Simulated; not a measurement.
GaS under a change: isotropic strain −3.44 %

Start from GaS in the beta-GaS type structure (space group P6_3/mmc, No. 194; a = 3.579 Å, c = 15.565 Å; layered, stacked along the Cartesian z axis).

Modification: an isotropic linear strain of −3.44 %, atoms relaxed at fixed cell.

Method: r2SCAN+rVV10, no spin-orbit coupling. k-mesh 11×11×3 (Γ-centred); smearing 0.05 eV (Fermi–Dirac).

- Volume per atom = 19.44 Å³ (base 21.59 Å³)
- Space group = P6_3/mmc (No. 194) (base P6_3/mmc (No. 194))
- Shortest interatomic distance = 2.286 Å (base 2.328 Å)
- Energy relative to the base (free energy F) = +36 meV/atom
- Pressure (mean of the normal stresses, compression positive) = 5.92 GPa (base 0.00 GPa)
- Band gap = 1.57 eV (base 1.86 eV)
- Gap character = indirect, Γ → K (base indirect, Γ → M)
- Smallest direct gap = 2.87 eV (base 2.24 eV)
- Electron mass = 0.49 mₑ along c, 0.40 mₑ across (at K)
- Hole mass = 0.15 mₑ along c, 2.6 mₑ across (at Γ)
- Valence-band top at Γ (three highest levels, from the VBM) = 0.00, -1.26, -1.26 eV (base 0.00, -1.39, -1.50 eV)
- Valley order (the lowest conduction-band minima on the path, energy above the VBM, named in the base's zone) = K (1/3, 1/3, 0) 1.57 eV; M (1/2, 0, 0) 1.73 eV; Γ 2.87 eV (base M (1/2, 0, 0) 1.86 eV; K (1/3, 1/3, 0) 2.00 eV; Γ 2.24 eV)
- Largest internal atomic displacement = 0.106 Å

Final structure:

```xyz
8
Lattice="3.4562 0.0000 0.0000 -1.7281 2.9932 0.0000 0.0000 0.0000 15.0298" Properties=species:S:1:pos:R:3 pbc="T T T"
Ga     0.0000     1.9954     2.5544
Ga     1.7281     0.9977    10.0692
Ga     1.7281     0.9977    12.4754
Ga     0.0000     1.9954     4.9605
S      0.0000     1.9954     8.9545
S      1.7281     0.9977     1.4396
S      1.7281     0.9977     6.0753
S      0.0000     1.9954    13.5901
```

Masses are band curvatures over ±0.01 Å⁻¹ around the edge. No phonon test of stability was made.
